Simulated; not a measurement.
Starting structure for the (001) surface of zinc-blende AlP, (2x2) P dimers with two H each (bottom of the slab: anion dimers, one H a dimer).

```yaml
crystal:
  lattice:
    - [7.78987, 0.00000, 0.00000]
    - [0.00000, 7.78987, 0.00000]
    - [0.00000, 0.00000, 30.00000]
  atoms:
    - { symbol: P, position: [0.00000, 0.10577, 0.31958] }
    - { symbol: P, position: [0.00000, 0.39423, 0.31958] }
    - { symbol: P, position: [0.50000, 0.10577, 0.31958] }
    - { symbol: P, position: [0.50000, 0.39423, 0.31958] }
    - { symbol: Al, position: [0.25000, 0.00000, 0.35899] }
    - { symbol: Al, position: [0.25000, 0.50000, 0.35899] }
    - { symbol: Al, position: [0.75000, 0.00000, 0.35899] }
    - { symbol: Al, position: [0.75000, 0.50000, 0.35899] }
    - { symbol: P, position: [0.25000, 0.25000, 0.40490] }
    - { symbol: P, position: [0.25000, 0.75000, 0.40490] }
    - { symbol: P, position: [0.75000, 0.25000, 0.40490] }
    - { symbol: P, position: [0.75000, 0.75000, 0.40490] }
    - { symbol: Al, position: [0.00000, 0.25000, 0.45080] }
    - { symbol: Al, position: [0.00000, 0.75000, 0.45080] }
    - { symbol: Al, position: [0.50000, 0.25000, 0.45080] }
    - { symbol: Al, position: [0.50000, 0.75000, 0.45080] }
    - { symbol: P, position: [0.00000, 0.00000, 0.49670] }
    - { symbol: P, position: [0.00000, 0.50000, 0.49670] }
    - { symbol: P, position: [0.50000, 0.00000, 0.49670] }
    - { symbol: P, position: [0.50000, 0.50000, 0.49670] }
    - { symbol: Al, position: [0.25000, 0.00000, 0.54260] }
    - { symbol: Al, position: [0.25000, 0.50000, 0.54260] }
    - { symbol: Al, position: [0.75000, 0.00000, 0.54260] }
    - { symbol: Al, position: [0.75000, 0.50000, 0.54260] }
    - { symbol: P, position: [0.25000, 0.25000, 0.58851] }
    - { symbol: P, position: [0.25000, 0.75000, 0.58851] }
    - { symbol: P, position: [0.75000, 0.25000, 0.58851] }
    - { symbol: P, position: [0.75000, 0.75000, 0.58851] }
    - { symbol: Al, position: [0.00000, 0.25000, 0.63441] }
    - { symbol: Al, position: [0.00000, 0.75000, 0.63441] }
    - { symbol: Al, position: [0.50000, 0.25000, 0.63441] }
    - { symbol: Al, position: [0.50000, 0.75000, 0.63441] }
    - { symbol: P, position: [0.10577, 0.00000, 0.68042] }
    - { symbol: P, position: [0.10577, 0.50000, 0.67242] }
    - { symbol: P, position: [0.39423, 0.00000, 0.67242] }
    - { symbol: P, position: [0.39423, 0.50000, 0.68042] }
    - { symbol: H, position: [0.00000, 0.04107, 0.27446] }
    - { symbol: H, position: [0.50000, 0.04107, 0.27446] }
    - { symbol: H, position: [0.04107, 0.00000, 0.72554] }
    - { symbol: H, position: [0.45893, 0.00000, 0.71754] }
    - { symbol: H, position: [0.04107, 0.50000, 0.71754] }
    - { symbol: H, position: [0.45893, 0.50000, 0.72554] }
```

Computed with PBE (plane waves to 420 eV, PAW).

Model: 42-atom slab, 13.5 Å thick at the start with caps and adatoms (thin: gaps and levels are the slab's own), 3x3x1 mesh, Fermi-Dirac 0.025 eV, dipole correction, 8 atoms held, the rest relaxed; no symmetry held; no spin, no spin-orbit, no U. Held atoms (counted from 1): 9, 10, 11, 12, 13, 14, 15, 16.

### Question
Which atoms move most when this structure relaxes, how far, and what energy is gained?

### Answer
the energy falls by 3.38 eV; 1 P–P bonds broke; the top H atoms end at heights up to 0.7 Å apart, while the one top P–P dimer that stays intact is level (the bottom dimers also stay intact, but tilt). It is one candidate, not shown to be the stable structure of the face. Moves over a fifth of the largest (Å, atoms counted from 1):

```csv
atom,Δx,Δy,Δz
H39,-1.49,0.01,-0.99
H40,1.46,0.01,-0.71
P35,0.54,0.01,0.41
P33,-0.56,0.01,0.17
H42,-0.26,-0.01,-0.27
```

Path of the relaxation:

| step | E − E_final (eV) |
|---|---|
| 1 | 3.383 |
| 3 | 1.781 |
| 5 | 1.608 |
| 7 | 1.531 |
| 9 | 1.003 |
| 11 | 0.155 |
| 13 | 0.012 |
| 16 | 0.000 |
